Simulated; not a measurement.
```
CELL_PARAMETERS angstrom
      2.76772     0.00000     0.00000
     -1.38386     2.39691     0.00000
      0.00000     0.00000    28.41768
ATOMIC_POSITIONS crystal
  Pt 0.00000 0.00000 0.00000
  Pt 0.33333 0.66667 0.08267
  Pt 0.00000 0.00000 0.16633
  Pt 0.33333 0.66667 0.25000
  Pt 0.00000 0.00000 0.33367
  Pt 0.33333 0.66667 0.41733
  Pt 0.00000 0.00000 0.50000
  Pt 0.66667 0.33333 0.58267
  Pt 0.00000 0.00000 0.66633
  Pt 0.66667 0.33333 0.75000
  Pt 0.00000 0.00000 0.83367
  Pt 0.66667 0.33333 0.91733
```

The numbers are results of PBE (plane waves to 420 eV, PAW), not measurements. Scalar-relativistic, without spin–orbit coupling. Its k-point mesh 27×27×4, Fermi–Dirac width 0.1 eV.

Task: This stack holds a planar fault. Which, and at what energy?

Result: 2 × I1 fault in 2H of Pt (in a parent form that need not be the stable one), layers chhhhhchhhhh; about -130 mJ/m² each.
